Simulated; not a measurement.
Take PtSe2 in the CdI2 type structure (space group P-3m1, No. 164; a = 3.772 Å, c = 4.818 Å; layered) as the base.

All numbers come from PBE-D3(BJ)/PAW, no spin-orbit coupling.

Perturbation: a free-standing slab of 4 layers (12 atoms, 3 a layer) is cut normal to the stacking axis, with 15 Å of vacuum and the in-plane cell relaxed.

**Question.** What happens to the excess energy per area of both faces and thickness between the outermost nuclei?

**Answer.** The excess energy per area of both faces (slab less bulk energy over the cell's area: twice a surface energy) amounts to 0.7 J/m² (uncertain by up to 0.2 J/m²); the thickness between the outermost nuclei amounts to 17.23 Å.

Slab and bulk share the same in-plane k-mesh (14 × 14), with 1 and 10 points along the stacking axis. No phonon test of stability was made. The final runs are not spin-polarised.
